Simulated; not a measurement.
Data:

```
Nb
1.0
   -1.65089     1.63506     1.63506
    1.63506    -1.65089     1.63506
    1.63506     1.63506    -1.65089
Nb
1
Direct
  0.00000   0.00000   0.00000
```

The numbers are results of PBEsol, rigid bands (plane waves, PAW, scalar-relativistic), not measurements. Condition of this run: uniaxial stress along [111] of 1 GPa (compression positive) (the target of the relaxation). Cell: cell and atoms relaxed with PBEsol, then loaded as said.

Question: For narrow interconnects the product ρ₀λ of bulk resistivity and mean free path ranks metals, the lower the better. What is it here?

Answer: 3.8 ×10⁻¹⁶ Ω·m².

Question: And the Drude plasma energy and the root-mean-square Fermi velocity at 300 K?

Answer: 9.4 eV; 6.4e5 m/s.

A metal at this level (no band gap); rigid bands, thermally averaged at 300 K, both spins. Spin-orbit coupling is left out. τ is one relaxation time for all states; the product of resistivity and mean free path takes one path for all states instead.
